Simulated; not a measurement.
SnO2 (rutile), {100} plane, cut in the gap of 0.93 Å between O and Sn layers, slip along <001>. One fault in a tilted periodic cell of 18 layers (14.483 Å high, held); atoms relax along the normal alone, which with the held height raises the peaks somewhat. Slip vector 3.238 Å long. k-points: Γ-centred 6×8×2 mesh; occupations: Fermi-Dirac, 0.050 eV; spin polarisation not allowed. Spin-orbit coupling is left out.

**Question.** Estimate the shape of the fault-energy line (peak, inner minima, steepest slope) that PBE returns for this input.

**Answer.** 
- highest fault energy on the line: 2980 mJ/m² at 0.50 of the slip
- inner minima (faults that can rest on this line): none on the points computed
- steepest rise (ideal shear stress of rigid slip, from neighbouring points): 29 GPa
- pressure of the held cell at the peak: 6.66 GPa
(fraction of slip, γ (mJ/m²)): (0.000, 0); (0.083, 327); (0.167, 1052); (0.250, 1825); (0.333, 2455); (0.417, 2851); (0.500, 2983); (0.583, 2851); (0.667, 2455); (0.750, 1826); (0.833, 1052); (0.917, 327)
